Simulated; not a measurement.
The parent structure is Rb$_{2}$InAgCl$_{6}$ (space group Fm-3m, No. 225; a = 10.557 Å; a cell from a computed database, its experimental status unchecked). Axes: x, y, z lie along the cube axes.

(Cell as relaxed with PBE.)

Levels (PAW): PBE (420 eV, scalar-relativistic without spin-orbit coupling); PBEsol (420 eV, scalar-relativistic without spin-orbit coupling).

Each level relaxes its own structure.

| base | PBE | PBEsol |
|---|---|---|
| volume per atom | 29.42 Å³ | 27.39 Å³ |
| lattice parameter a | 19.950 bohr | 19.480 bohr |
| band gap | 0.98 eV | 0.77 eV |

The change: the cell is compressed by 1.02 % along x with no lateral relaxation; the atoms relax in the strained cell.

```csv
quantity,PBE,PBEsol
"valence-band top at Γ (three highest levels, from the VBM)","0.00, -0.09, -0.99 eV",(withheld)
gap character,direct at Γ,(withheld)
hole mass,"0.33 mₑ along x, 1.4 mₑ across (at Γ)",(withheld)
shift of the gap caused by the change,-0.06 eV,(withheld)
```

Q: Predict the PBEsol column.

A: 
- valence-band top at Γ (three highest levels, from the VBM), PBEsol: 0.00, -0.09, -1.23 eV
- gap character, PBEsol: direct at Γ
- hole mass, PBEsol: 0.29 mₑ along x, 1.2 mₑ across (at Γ)
- shift of the gap caused by the change, PBEsol: -0.05 eV

The two agree on the gap character. Neither level is exact; PBEsol is the comparison here, not a measurement.

Effective masses come from finite differences of ±0.01 Å⁻¹. No phonon test of stability was made. k-point labels follow each cell's own Brillouin zone.
